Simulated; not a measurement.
**Cu on the 1x1 (001) (indexed on the two-atom tetragonal cell) surface of TiAl (cut with top plane Ti), one in a 2x2 cell, started at the site 'bridge Ti-Ti (span 2.8 Å)'**

All values below come from PBE (plane waves to 420 eV, PAW).

Model: 21-atom slab, 7.9 Å thick at the start under the adsorbate (thin: gaps and levels are the slab's own), 5x5x1 mesh, Fermi-Dirac 0.1 eV, dipole correction, 8 atoms held, the rest relaxed; start symmetry kept, larger cells not searched; no spin, no spin-orbit, no U, no dispersion correction. At the end it is bonded to 2 Ti. In PBE this state lies 0.49 eV over the lowest of the starts that converged ('hollow Ti-Ti-Ti-Ti over Al at depth 1.9 Å').

```json
{
  "adsorption energy against an atom of fcc Cu": "0.16 eV",
  "work_function_of_the_top_face": "4.06 eV",
  "change_of_the_work_function": "-0.33 eV",
  "change_of_the_step_from_the_bottom_to_the_top_vacuum_level_against_the_clean_slab": "-0.34 eV",
  "energy_released_by_relaxation": "0.67 eV",
  "height of the binding atom over the mean of the host atoms within 0.3 Å of the top one": "3.737 bohr",
  "nearest_host_atoms_of_the_binding_atom": "Ti at 2.48 Å, Ti at 2.48 Å, Ti at 3.69 Å",
  "largest_move_of_a_host_atom": "0.07 Å",
  "cost": "about 7 core-minutes (a rough figure)"
}
```

A negative adsorption energy means that the adsorbate is more stable on the surface than in its reference.
